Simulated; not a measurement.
# TiC, response to strain

Start from TiC in the rock salt structure (space group Fm-3m, No. 225; a = 4.333 Å; relaxed with 0.1 eV smearing). Axes: x, y, z lie along the cube axes.

Strains are applied to the cell and any free atomic positions relax; under biaxial strain the out-of-plane vector relaxes too; under stress the whole cell relaxes.

Calculations: PBE (PAW; 420 eV plane waves; no spin-orbit coupling).

Notes on the quantities. energy relative to the base: free energy F; pressure: mean of the normal stresses, compression positive.

| change | energy relative to the base | shortest interatomic distance | space group | pressure |
|---|---|---|---|---|
| base | 0 meV/atom | 2.167 Å | Fm-3m (No. 225) | 0.0 GPa |
| biaxial strain +4.00 %, plane normal [001], relaxed out of plane | +51 meV/atom | 2.129 Å | I4/mmm (No. 139) | -12.2 GPa |
| biaxial strain +4.44 %, plane normal [111], relaxed out of plane | +61 meV/atom | 2.213 Å | R-3m (No. 166) | -13.4 GPa |
| isotropic strain −0.80 % | +4.7 meV/atom | 2.149 Å | Fm-3m (No. 225) | 6.3 GPa |
| uniaxial strain ε_xx = −4.88 % | +46 meV/atom | 2.061 Å | I4/mmm (No. 139) | 15.2 GPa |
| uniaxial strain ε_xx = +0.97 % | ? | 2.167 Å | I4/mmm (No. 139) | ? |
| uniaxial strain ε_yy = +4.69 % | +30 meV/atom | 2.167 Å | I4/mmm (No. 139) | -9.6 GPa |
| uniaxial strain ε_zz = −2.78 % | +14 meV/atom | 2.106 Å | I4/mmm (No. 139) | 7.9 GPa |
| uniaxial stress, 8 GPa tension along x | +5.0 meV/atom | 2.159 Å | I4/mmm (No. 139) | – |

### Question
Some entries are withheld; estimate them.

### Answer

- uniaxial strain ε_xx = +0.97 %, energy relative to the base: +1.5 meV/atom
- uniaxial strain ε_xx = +0.97 %, pressure: -2.3 GPa

Beyond what the load breaks, stability against distortions was not tested. All final runs are without spin polarisation.
